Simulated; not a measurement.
```yaml
crystal:
  lattice:
    - [10.93569, 0.00000, 0.00000]
    - [-5.46784, 9.47058, 0.00000]
    - [0.00000, 0.00000, 24.41000]
  atoms:
    - { symbol: B, position: [0.24567, 0.96494, 0.37024] }
    - { symbol: B, position: [0.19304, 0.54390, 0.37009] }
    - { symbol: B, position: [0.35085, 0.80696, 0.37009] }
    - { symbol: B, position: [0.50875, 0.07018, 0.37024] }
    - { symbol: B, position: [0.14035, 0.12281, 0.37018] }
    - { symbol: B, position: [0.29824, 0.38592, 0.37031] }
    - { symbol: B, position: [0.45610, 0.64915, 0.37009] }
    - { symbol: B, position: [0.61408, 0.91232, 0.37031] }
    - { symbol: B, position: [0.40348, 0.22807, 0.36989] }
    - { symbol: B, position: [0.56143, 0.49125, 0.37024] }
    - { symbol: B, position: [0.71927, 0.75433, 0.37024] }
    - { symbol: B, position: [0.87719, 0.01755, 0.37018] }
    - { symbol: B, position: [0.66667, 0.33333, 0.37042] }
    - { symbol: B, position: [0.82458, 0.59652, 0.36989] }
    - { symbol: B, position: [0.98245, 0.85965, 0.37018] }
    - { symbol: B, position: [0.77193, 0.17542, 0.36989] }
    - { symbol: B, position: [0.92982, 0.43857, 0.37024] }
    - { symbol: B, position: [0.08768, 0.70176, 0.37031] }
    - { symbol: B, position: [0.03506, 0.28073, 0.37024] }
    - { symbol: N, position: [0.22806, 0.82454, 0.37044] }
    - { symbol: N, position: [0.17546, 0.40352, 0.37044] }
    - { symbol: N, position: [0.33333, 0.66667, 0.36922] }
    - { symbol: N, position: [0.49120, 0.92980, 0.37045] }
    - { symbol: N, position: [0.12283, 0.98244, 0.37030] }
    - { symbol: N, position: [0.28066, 0.24556, 0.36972] }
    - { symbol: N, position: [0.43861, 0.50880, 0.37045] }
    - { symbol: N, position: [0.59648, 0.77194, 0.37044] }
    - { symbol: N, position: [0.38601, 0.08778, 0.36971] }
    - { symbol: N, position: [0.54382, 0.35087, 0.37027] }
    - { symbol: N, position: [0.70177, 0.61399, 0.36971] }
    - { symbol: N, position: [0.85961, 0.87717, 0.37030] }
    - { symbol: N, position: [0.64913, 0.19295, 0.37027] }
    - { symbol: N, position: [0.80705, 0.45618, 0.37027] }
    - { symbol: N, position: [0.96490, 0.71934, 0.36972] }
    - { symbol: N, position: [0.75444, 0.03510, 0.36972] }
    - { symbol: N, position: [0.91222, 0.29823, 0.36971] }
    - { symbol: N, position: [0.07020, 0.56139, 0.37045] }
    - { symbol: N, position: [0.01756, 0.14039, 0.37030] }
    - { symbol: S, position: [0.33378, 0.33411, 0.50763] }
    - { symbol: S, position: [0.33333, 0.66667, 0.50801] }
    - { symbol: S, position: [0.33319, 0.99954, 0.50763] }
    - { symbol: S, position: [0.66667, 0.33333, 0.50743] }
    - { symbol: S, position: [0.66635, 0.66681, 0.50763] }
    - { symbol: S, position: [0.66589, 0.99967, 0.50763] }
    - { symbol: S, position: [0.00046, 0.33365, 0.50763] }
    - { symbol: S, position: [0.00033, 0.66622, 0.50763] }
    - { symbol: S, position: [0.00000, 0.00000, 0.50745] }
    - { symbol: Sn, position: [0.11120, 0.22226, 0.56850] }
    - { symbol: Sn, position: [0.11117, 0.55551, 0.56897] }
    - { symbol: Sn, position: [0.11106, 0.88880, 0.56850] }
    - { symbol: Sn, position: [0.44442, 0.22222, 0.56843] }
    - { symbol: Sn, position: [0.44449, 0.55566, 0.56897] }
    - { symbol: Sn, position: [0.44434, 0.88883, 0.56897] }
    - { symbol: Sn, position: [0.77778, 0.22220, 0.56843] }
    - { symbol: Sn, position: [0.77780, 0.55558, 0.56843] }
    - { symbol: Sn, position: [0.77774, 0.88894, 0.56850] }
    - { symbol: S, position: [0.22209, 0.44408, 0.62993] }
    - { symbol: S, position: [0.22199, 0.77791, 0.62993] }
    - { symbol: S, position: [0.22226, 0.11118, 0.62949] }
    - { symbol: S, position: [0.55586, 0.44434, 0.62965] }
    - { symbol: S, position: [0.55592, 0.77801, 0.62993] }
    - { symbol: S, position: [0.55566, 0.11152, 0.62965] }
    - { symbol: S, position: [0.88848, 0.44414, 0.62965] }
    - { symbol: S, position: [0.88892, 0.77774, 0.62949] }
    - { symbol: S, position: [0.88882, 0.11108, 0.62949] }
```

Calculation: PBE+D3(BJ) (plane waves to 420 eV, PAW). No spin–orbit coupling. Its k-point mesh 3×3×1, Fermi–Dirac width 0.01 eV. A dipole correction is on.

Task: Name the layers and their stacking, and give its binding, gap and band alignment.

Result: SnS2 (3×3) on hBN (√19×√19), twisted by 36.6° (SnS2 octahedral (1T); layers strained to one cell).
The step of the vacuum level across the stack (top less bottom) is +0.21 eV and the in-plane strain of SnS2 against the same sheet relaxed alone comes out as -0.5 %. The interaction energy of the frozen layers is -15.2 meV/Å², the interaction energy without the D3 term at this geometry is +3.0 meV/Å² and the PBE gap over the mesh and listed points off it is 0.89 eV. The valence and conduction edges under the vacuum level of the lower face comes out as 5.84 and 4.96 eV and the valence and conduction offsets, upper less lower, from the shift of the potential inside the sheets comes out as -0.68 and -3.80 eV. The pair of offsets from the separate layers' vacuum levels is -0.92 and -4.03 eV. The alignment is type II (staggered).
